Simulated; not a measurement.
Consider a (001) superlattice of 4 layers of MgO and 6 of ZnO (both in the rock salt type), in-plane lattice that of MgO; the cell holds Mg4O10Zn6 (ZnO held in this type, which need not be the stable form). Offsets are the edge of ZnO less that of MgO.

Levels used, each named beside its values: PBE (plane waves to 420 eV, PAW); HSE06 (plane waves to 420 eV, PAW). Geometries and values that name no level are of the first. Scalar-relativistic, without spin–orbit coupling; PBE gaps are too small against experiment. Its k-point mesh 8×8×1, Fermi–Dirac width 0.01 eV. HSE06 ran on meshes of its own (7×7×5); its edges and gaps are taken over the mesh and over extra points off it, mostly where PBE has its edges.

Predict its period, gap and band alignment.


- period: 21.80 Å
- in-plane lattice vector: 3.008 Å
- strain of bulk ZnO held on this lattice, in plane and along the normal: -1.76 %, then +2.43 %
- PBE gap of the superlattice over the mesh and listed points off it: 1.21 eV
- valence offset, ZnO less MgO (PBE): +0.80 eV
- valence offset, ZnO less MgO (HSE06 edges on the PBE line-up): +0.75 eV
